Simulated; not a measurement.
A geometry from early in the relaxation of a constructed model of the (0001) surface of hcp Zr, a pseudomorphic layer of Ag in the host's stacking (bottom of the slab: a bare face, its two planes held).

```xyz
7
Lattice="3.2325 0.0000 0.0000 -1.6162 2.7994 0.0000 0.0000 0.0000 32.0000" Properties=species:S:1:pos:R:3 pbc="T T T"
Zr     1.6162     0.9331     8.1646
Zr     0.0000     1.8663    10.7496
Zr     1.6162     0.9331    13.3466
Zr     0.0000     1.8663    15.9588
Zr     1.6162     0.9331    18.5724
Zr     0.0000     1.8663    21.1952
Ag     1.6162     0.9331    23.6407
```

Model: 7-atom slab, 15.7 Å thick at the start, 13x13x1 mesh, Fermi-Dirac 0.1 eV, dipole correction, one frame; held to the start's symmetry, so lower structures may exist; no spin, no spin-orbit, no U.

**Question.** Which of the free atoms feel forces over three tenths of the largest in PBE, and what are they? Held atoms (counted from 1): 1, 2.

**Answer.** 

| atom | Fx (eV/Å) | Fy | Fz |
|---|---|---|---|
| Ag7 | 0.00 | 0.00 | -0.43 |
| Zr6 | 0.00 | 0.00 | 0.22 |
